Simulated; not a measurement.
**(CdS)6/(CdSe)2 wurtzite (10-10) superlattice on CdSe**

A (10-10) superlattice of 6 layers of CdS and 2 of CdSe (both in the wurtzite type), in-plane lattice that of CdSe; the cell holds Cd16S12Se4.

Level of theory: PBE (plane waves to 420 eV, PAW). Scalar-relativistic, without spin–orbit coupling; PBE gaps are too small against experiment. Its k-point mesh 6×4×1, Fermi–Dirac width 0.01 eV.

- period = 28.41 Å
- in-plane lattice vector = 4.383 Å
- strain of bulk CdS held on this lattice, in plane and along the normal = +4.45 and +4.77 %, then -4.52 %
- PBE gap of the superlattice over the mesh and listed points off it = 0.66 eV

```
CELL_PARAMETERS angstrom
      4.38321     0.00000     0.00000
      0.00000     7.15444     0.00000
      0.00000     0.00000    28.40720
ATOMIC_POSITIONS crystal
  Cd 0.00000 0.00830 0.00206
  S  0.00000 0.37462 0.00368
  Cd 0.50000 0.50740 0.04141
  S  0.50000 0.87485 0.03932
  Cd 0.50000 0.00647 0.12376
  S  0.50000 0.37488 0.12604
  Cd 0.00000 0.50608 0.16389
  S  0.00000 0.87439 0.16126
  Cd 0.00000 0.00586 0.24582
  S  0.00000 0.37416 0.24849
  Cd 0.50000 0.50574 0.28617
  S  0.50000 0.87400 0.28340
  Cd 0.50000 0.00574 0.36799
  S  0.50000 0.37400 0.37076
  Cd 0.00000 0.50586 0.40834
  S  0.00000 0.87416 0.40567
  Cd 0.00000 0.00608 0.49027
  S  0.00000 0.37439 0.49290
  Cd 0.50000 0.50647 0.53041
  S  0.50000 0.87488 0.52813
  Cd 0.50000 0.00740 0.61276
  S  0.50000 0.37485 0.61484
  Cd 0.00000 0.50830 0.65210
  S  0.00000 0.87462 0.65048
  Cd 0.00000 0.99130 0.73628
  Se 0.00000 0.36852 0.73974
  Cd 0.50000 0.49287 0.78406
  Se 0.50000 0.86856 0.78109
  Cd 0.50000 0.99287 0.87010
  Se 0.50000 0.36856 0.87307
  Cd 0.00000 0.49130 0.91788
  Se 0.00000 0.86852 0.91442
```
